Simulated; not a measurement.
We consider antifluorite Li2Te, described by r²SCANh (PAW).

Run with plane-wave cutoff 520 eV, 8×8×8 k mesh, Fermi–Dirac smearing 0.01 eV, scalar-relativistic PAW data made under PBE.

Response to compression and expansion:

```
V (Å³/atom)  P (GPa)  direct gap at Γ (eV)  smallest gap on the k mesh (eV)
-----------  -------  --------------------  -------------------------------
21.759          1.55                 4.541                            3.334
22.414          0.62                 4.409                            3.372
22.904          0.01                 4.315                            3.398
23.477         -0.63                 4.210                            3.425
24.049         -1.19                 4.110                            3.450
```

The fundamental gap (3.40 eV at the equilibrium volume, on the SCF mesh) lies elsewhere than Γ–Γ.

Spin–orbit coupling is not included; with these elements it can move the gap by several tenths of an eV or more.
